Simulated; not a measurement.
**A computed series for CsPbBr3: response to strain**

Start from CsPbBr₃ in the cubic perovskite structure (space group Pm-3m, No. 221).

CsPbBr₃ is taken in the cubic space group Pm-3m (No. 221), the cubic perovskite structure, Pearson symbol cP5. Cell: a = 5.872 Å, b = 5.872 Å, c = 5.872 Å, α = 90.00°, β = 90.00°, γ = 90.00°. Cs on 1a has 12 Br at 4.152 Å (cuboctahedral). Pb on 1b is coordinated by 6 Br at 2.936 Å (octahedral). Br on 3c is coordinated by 2 Pb at 2.936 Å and 4 Cs at 4.152 Å (octahedral). (Neighbours: up to the widest gap in distance over summed covalent radii, below 1.35, at either atom; cation-cation and far metal-metal contacts left out.)

Strains are applied to the cell and any free atomic positions relax.

Level of theory: DFT with PBEsol, PAW potentials and a 420 eV plane-wave cutoff, no spin-orbit coupling.

```
change                    width of the top valence band  band gap  shortest interatomic distance  pressure
------------------------  -----------------------------  --------  -----------------------------  --------
base                                            2.07 eV   1.43 eV                        2.936 Å  0.00 GPa
isotropic strain −3.00 %                        2.72 eV   1.00 eV                        2.848 Å  2.45 GPa
isotropic strain −2.40 %                        2.58 eV   1.10 eV                        2.866 Å  1.87 GPa
isotropic strain −1.80 %                        2.45 eV   1.19 eV                        2.883 Å  1.34 GPa
isotropic strain −1.20 %                        2.32 eV   1.27 eV                        2.901 Å  0.85 GPa
isotropic strain −0.60 %                        2.19 eV   1.35 eV                        2.918 Å  0.41 GPa
```

Spin-orbit coupling, missing from the scalar runs, can matter with Pb. No phonon test of stability was made. Many cubic perovskites are stable only at high temperature; tilts and polar distortions were not tested. This is not the structure that CsPbBr3 has at room temperature and ambient pressure.
